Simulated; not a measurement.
Seebeck coefficient (μV/K, mean over directions) of p-type BeTe (F-43m) against carrier density, PBEsol with spin-orbit coupling, rigid bands. Computed gap 1.54 eV; densities at which minority carriers matter at this gap, or further valleys turn the trend, are left out. Conductivity mass 0.38 mₑ (harmonic mean over directions), N_v = 1.3e19 cm⁻³ at 300 K.

| hole density | 300 K | 500 K |
|---|---|---|
| 1e16 cm⁻³ | 830 | ___ |
| 1e17 cm⁻³ | 631 | 702 |
| 1e18 cm⁻³ | 434 | 504 |
| 3e18 cm⁻³ | 340 | 410 |
| 1e19 cm⁻³ | 241 | 309 |
| 3e19 cm⁻³ | 159 | 220 |
| 1e20 cm⁻³ | ___ | 136 |
| 3e20 cm⁻³ | 49 | 80 |
| 1e21 cm⁻³ | 27 | 45 |

### Question
Complete the blanks.

### Answer

- 1e16 cm⁻³, 500 K: 901
- 1e20 cm⁻³, 300 K: 88

Rigid bands with a gap fixed in temperature, one relaxation time for all states, no polarons or phonon drag, and whether or not such doping can be reached.
